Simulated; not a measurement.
Consider the following.

```yaml
crystal:
  lattice:
    - [0.00000, 3.73828, 3.73828]
    - [3.73828, 0.00000, 3.73828]
    - [3.73828, 3.73828, 0.00000]
  atoms:
    - { symbol: K, position: [0.75000, 0.75000, 0.75000] }
    - { symbol: K, position: [0.25000, 0.25000, 0.25000] }
    - { symbol: Pt, position: [0.00000, 0.00000, 0.00000] }
```

The numbers are results of PBEsol, rigid bands (plane waves, PAW, scalar-relativistic), not measurements. Geometry: cell and atoms relaxed with PBEsol.

Predict the electron conductivity mass (n e² τ/σ) at 300 K, by direction if it differs.

0.51 mₑ.

And the band gap?

1.40 eV at this level; semilocal functionals usually fall short of the measured gap.

Rigid bands, one relaxation time for all states, no polarons. Spin-orbit coupling is left out; where it splits the top of the valence band it changes the hole mass and lowers the gap.

Computed structure, not matched to a measured one here, so possibly hypothetical: K2Pt (Fm-3m).
